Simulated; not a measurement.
**Response to strain in Nb**

Consider Nb in the bcc (W type) structure (space group Im-3m, No. 229; a = 3.304 Å; relaxed with 0.1 eV smearing). Axes: x, y, z lie along the cube axes.

Strains are applied to the cell and any free atomic positions relax.

The values are results of r2SCAN (PAW; 500 eV plane waves; no spin-orbit coupling), not measurements.

Candidates:
(a) uniaxial strain ε_zz = +1.50 %
(b) uniaxial strain ε_zz = +1.00 %
(c) uniaxial strain ε_zz = +2.00 %

Notes on the quantities. energy relative to the base: free energy F.

**Question.** Order them by energy relative to the base, lowest first.

**Answer.** (b) uniaxial strain ε_zz = +1.00 % (+1.4 meV/atom), (a) uniaxial strain ε_zz = +1.50 % (+3.1 meV/atom), (c) uniaxial strain ε_zz = +2.00 % (+5.5 meV/atom)

Stability against distortions was not tested. All final runs are without spin polarisation.
